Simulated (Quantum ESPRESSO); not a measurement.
## Habitual settings against a tight run: ZrB₂ (P1, 3 atoms in the cell)

Self-consistent single point.

```
ZrB2
1.0
    3.16752     0.00000     0.00000
   -1.58376     2.74315     0.00000
    0.00000     0.00000     3.55239
Zr B
1 2
Direct
  0.99824   0.98369   0.00531
  0.33864   0.67841   0.50366
  0.66312   0.33790   0.49103
```

Computed with LDA (PZ), GBRV 1.5 ultrasoft (LDA) pseudopotentials (plane waves; Quantum ESPRESSO).

Base settings: ecutwfc = 40 Ry; ecutrho = 320 Ry; occupations = smearing; smearing = fd; degauss = 0.0036749 Ry; potentials = {Zr: zr_lda_v1.uspp.F.UPF, B: b_lda_v1.4.uspp.F.UPF}; K_POINTS = automatic 11 11 9 0 0 0; conv_thr = 1e-09 Ry; mixing_beta = 0.4.

Tight run (finer mesh or higher cutoff; not a proven limit): ecutwfc: 40 Ry → 56 Ry; ecutrho: 320 Ry → 448 Ry; conv_thr: 1e-09 Ry → 7.3e-11 Ry; K_POINTS: automatic 11 11 9 0 0 0 → automatic 15 15 13 0 0 0. It gave Fermi level (on the code's own zero) 15.56 eV; pressure -8.77 GPa; largest force (vector length) 0.984 eV/Å.

Quick runs, as changes from the base:
- A: the base itself
- B: ecutwfc: 40 Ry → 28 Ry; ecutrho: 320 Ry → 224 Ry; pseudopotentials: {Zr: zr_lda_v1.uspp.F.UPF, B: b_lda_v1.4.uspp.F.UPF} → {Zr: Zr_pbe_v1.uspp.F.UPF, B: b_pbe_v1.4.uspp.F.UPF}; K_POINTS: automatic 11 11 9 0 0 0 → automatic 8 8 8 1 1 1; input_dft: default → pbesol [PBEsol]
- C: ecutwfc: 40 Ry → 24 Ry; ecutrho: 320 Ry → 192 Ry; smearing: fd → cold; degauss: 0.0036749 Ry → 0.0147 Ry; K_POINTS: automatic 11 11 9 0 0 0 → automatic 1 1 1 1 1 1
- D: ecutwfc: 40 Ry → 32 Ry; ecutrho: 320 Ry → 256 Ry; smearing: fd → gauss; degauss: 0.0036749 Ry → 0.0147 Ry; K_POINTS: automatic 11 11 9 0 0 0 → automatic 6 6 6 0 0 0
- E: ecutwfc: 40 Ry → 24 Ry; ecutrho: 320 Ry → 192 Ry; smearing: fd → mp; degauss: 0.0036749 Ry → 0.019992 Ry; K_POINTS: automatic 11 11 9 0 0 0 → automatic 3 3 3 0 0 0
- F: ecutwfc: 40 Ry → 20 Ry; ecutrho: 320 Ry → 160 Ry; smearing: fd → cold; degauss: 0.0036749 Ry → 0.019992 Ry; K_POINTS: automatic 11 11 9 0 0 0 → automatic 8 8 8 0 0 0

Energies are extrapolated to zero smearing width, which holds to low order in the width alone (under cold and Methfessel-Paxton smearing the free energy itself is taken).

Dashes: energy of B, another energy zero; time of C, D, E, F, under 30 s.

† marks runs with another functional, U, potentials or spin treatment: their distance from the tight run is not a convergence error alone.

The count of work is k-points × plane waves × bands × iterations; it is no time. Core times come from one kind of shared machine and are given to one figure; runs under 30 s give none.

The starting cell comes from a database of computed structures (which also holds hypothetical and non-ambient phases and stackings), without a prior relaxation at this level. Its atoms were displaced at random from the sites of space group no. 191. In the base run, with a pressure of about -9 GPa the cell is away from its equilibrium volume at this level.

| run | energy less tight (meV/atom) | pressure less tight (GPa) | largest miss in a force vector (eV/Å) | count of work / tight | core time / tight (rough) |
|---|---|---|---|---|---|
| A | 0.7 | 0.07 | 0.004 | 0.20 | 0.2 |
| B† | – | 2.54 | 0.042 | 0.17 | 0.2 |
| C | -1053.0 | -15.39 | 0.818 | 0.00051 | – |
| D | 23.6 | -0.26 | 0.093 | 0.031 | – |
| E | 64.0 | -5.00 | 0.228 | 0.0025 | – |
| F | 205.8 | -10.27 | 0.032 | 0.036 | – |

Among the runs at the tight run's level, the energy misses run from 0.7 to 1053.0 meV/atom.
